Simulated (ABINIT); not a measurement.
A short convergence ladder for Nb2C (P-3m1, 3 atoms in the cell)

```
Nb2C
1.0
    3.13263     0.00000     0.00000
   -1.56631     2.71293     0.00000
    0.00000     0.00000     4.97063
Nb C
2 1
Direct
  0.66667   0.33333   0.74865
  0.33333   0.66667   0.25135
  0.00000   0.00000   0.00000
```

Base method: LDA (PW92), norm-conserving pseudopotentials (PseudoDojo nc-sr-04 LDA standard) (plane waves; ABINIT).

Base settings: pseudos = [Nb.upf, C.upf]; ecut = 41 Ha; occopt = 7; tsmear = 0.00367493 Ha; ngkpt = 6 6 3; nshiftk = 1; shiftk = 0 0 0; potentials = PseudoDojo nc-sr-04 LDA standard; nband = 21; kptopt = 1.

Core times come from one kind of shared machine, to one figure; runs under 30 s give none.

**Zone-centre phonons against the cutoff**

In this ladder: tolvrs = default; prtwf = default; prtden = default; istwfk = *1; tolvrs1 = 1e-16; ndtset = 2; prtwf1 = 1; getwfk2 = 1; kptopt2 = 2.

The mesh stays at the base's, so the ladder's end is converged at best in this setting alone.

Frequencies are those of the unrelaxed cell, without the LO-TO term of polar crystals.

Only quantities that move along the ladder and can be compared are tabulated.

| ecut | highest zone-centre frequency (cm⁻¹) | lowest optical frequency (cm⁻¹) | core time / last (rough) |
|---|---|---|---|
| 20 Ha | 624.7 | 155.5 | 0.4 |
| 29 Ha | 604.1 | 152.7 | 0.5 |
| 41 Ha | 600.9 | 151.7 | 0.9 |
| 49 Ha | 601.0 | 151.8 | 1 |

Coarsest ecut that holds the lowest optical frequency within 1 cm⁻¹ of the last step, with all finer ones: 29 Ha; the step before is off by 3.7 cm⁻¹.

Coarsest ecut that holds the highest zone-centre frequency within 5 cm⁻¹ of the last step, with all finer ones: 29 Ha; the step before is off by 24 cm⁻¹.

On the base run: the starting cell comes from a database of computed structures (which also holds hypothetical and non-ambient phases and stackings), without a prior relaxation at this level. Its lattice was rescaled by up to half a per cent. Spin polarisation is off. In the base run, with a pressure of about -9 GPa the cell is away from its equilibrium volume at this level. Without a gap this mesh is coarse (it stands for a supercell whose shortest vector is 15 Å).
